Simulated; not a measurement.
Starting geometry of a relaxation of a model of amorphous Zn12Sb12Te36, as a machine-learned potential (CHGNet) left it. It is a model cell: composition and starting density were chosen by hand, and all elements were melted together.

```
CELL_PARAMETERS angstrom
     12.56047     0.00000     0.00000
      0.00000    12.56047     0.00000
      0.00000     0.00000    12.56047
ATOMIC_POSITIONS crystal
  Zn 0.42835 0.14570 0.36066
  Zn 0.66587 0.11434 0.54652
  Zn 0.72601 0.35481 0.68485
  Zn 0.54400 0.19955 0.88386
  Zn 0.20544 0.52281 0.41556
  Zn 0.17336 0.23933 0.54554
  Zn 0.74970 0.74971 0.16226
  Zn 0.20639 0.02792 0.00533
  Zn 0.46447 0.41946 0.56328
  Zn 0.22120 0.89840 0.36091
  Zn 0.68901 0.67783 0.56575
  Zn 0.26395 0.39350 0.80553
  Sb 0.81056 0.69998 0.86714
  Sb 0.99985 0.57571 0.71910
  Sb 0.87935 0.40603 0.04968
  Sb 0.24997 0.35158 0.12407
  Sb 0.50117 0.62836 0.90231
  Sb 0.95032 0.13135 0.77286
  Sb 0.99598 0.19210 0.26340
  Sb 0.89872 0.91852 0.44270
  Sb 0.07940 0.68764 0.06953
  Sb 0.41530 0.74735 0.56408
  Sb 0.17252 0.93063 0.65931
  Sb 0.44559 0.66018 0.25045
  Te 0.89259 0.83909 0.02553
  Te 0.11418 0.51146 0.22552
  Te 0.19847 0.72603 0.48903
  Te 0.84367 0.36344 0.27215
  Te 0.56742 0.84581 0.21250
  Te 0.61561 0.82533 0.85909
  Te 0.71058 0.24068 0.01607
  Te 0.12270 0.52199 0.90514
  Te 0.34030 0.70344 0.05108
  Te 0.42313 0.37232 0.94757
  Te 0.45954 0.43868 0.17765
  Te 0.06953 0.42784 0.54728
  Te 0.70896 0.57056 0.05053
  Te 0.85116 0.21564 0.58156
  Te 0.14724 0.89095 0.16460
  Te 0.69799 0.89505 0.54931
  Te 0.39505 0.91215 0.72636
  Te 0.89493 0.72371 0.31468
  Te 0.63493 0.17923 0.34728
  Te 0.18274 0.20490 0.75078
  Te 0.89792 0.37401 0.81495
  Te 0.34154 0.13709 0.16466
  Te 0.42433 0.93459 0.40857
  Te 0.74196 0.07318 0.87015
  Te 0.66671 0.55316 0.74231
  Te 0.54455 0.24438 0.66905
  Te 0.56087 0.56713 0.43696
  Te 0.36606 0.55270 0.70161
  Te 0.16779 0.85927 0.86949
  Te 0.10392 0.06628 0.43717
  Te 0.33015 0.32270 0.43171
  Te 0.88328 0.60438 0.51883
  Te 0.07297 0.19393 0.04210
  Te 0.81334 0.04983 0.26061
  Te 0.41781 0.04243 0.96327
  Te 0.94187 0.90474 0.67821
```

These are PBE-D3(BJ), scalar-relativistic without spin-orbit coupling, PAW (unnamed code default set, large-core Te) (plane waves to 420 eV) values and carry that method's errors. Sampling: one k-point at (1/4, 1/4, 1/4); Fermi-Dirac width 0.05 eV; no spin polarisation. The cell may change its volume and shape.

Bonds are counted up to Zn-Zn 2.93 Å, Zn-Sb 3.13 Å, Zn-Te 3.08 Å, Sb-Sb 3.34 Å, Sb-Te 3.42 Å, Te-Te 3.31 Å.

Task: What does the relaxation do?

Result: The energy falls by 131 meV/atom in 40 steps, and the largest force component goes from 0.96 to 0.021 eV/Å. Self-consistency was reached. The volume changes by -7.0 %, to 1842.0 Å³ (the energy change holds a step of up to some meV/atom where a fresh plane-wave basis is taken at the new cell). Stress components of up to 0.0 GPa stay. Mean coordination at one set of cut-offs (metal atoms count anions alone where O, N, F or Cl are present): Zn 4.17 to 4.00, Sb 4.67 to 4.58, Te 3.33 to 3.31.

Task: Which 12 atoms move most, and how (Å, apart from the cell's own change and a common shift)?

Result: 
| atom | dx | dy | dz |
|---|---|---|---|
| Zn4 | -0.29 | -0.62 | -1.55 |
| Te56 | 0.48 | 0.75 | -1.18 |
| Te43 | 0.32 | 1.29 | -0.55 |
| Zn7 | -0.93 | -0.73 | 0.74 |
| Sb24 | -1.01 | 0.47 | -0.61 |
| Te42 | -0.58 | 0.75 | -0.76 |
| Te28 | 1.10 | 0.16 | 0.48 |
| Te50 | 0.20 | 0.06 | -1.06 |
| Te33 | -0.51 | -0.74 | -0.51 |
| Te25 | -0.32 | 0.93 | 0.03 |
| Sb21 | -0.69 | 0.67 | -0.17 |
| Sb17 | 0.25 | -0.78 | -0.48 |
